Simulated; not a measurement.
Take Au in the fcc (Cu type) structure (space group Fm-3m, No. 225; relaxed with 0.1 eV smearing) as the base.

```yaml
crystal:
  lattice:
    - [0.00000, 2.06222, 2.06222]
    - [2.06222, 0.00000, 2.06222]
    - [2.06222, 2.06222, 0.00000]
  atoms:
    - { symbol: Au, position: [0.00000, 0.00000, 0.00000] }
```

Cartesian axes are those of the cell as printed.

All numbers come from r2SCAN (PAW, without spin-orbit coupling), earlier PAW set.

Strains are applied to the cell and any free atomic positions relax; under biaxial strain the out-of-plane vector relaxes too.

One change was made to it. Results:

| quantity | base | after |
|---|---|---|
| pressure | 0.0 GPa | -13.0 GPa |
| energy relative to the base (free energy F) | 0 meV/atom | +107 meV/atom |

Name the change that was made.
A) isotropic strain +4.17 %
B) uniaxial strain ε_xx = +1.12 %
C) biaxial strain +2.67 %, plane normal [001], relaxed out of plane

A, isotropic strain +4.17 %. For comparison, the energy relative to the base in the other runs: biaxial strain +2.67 %, plane normal [001], relaxed out of plane gives +2.8 meV/atom; uniaxial strain ε_xx = +1.12 % gives +1.1 meV/atom.

Stability against distortions was not tested.
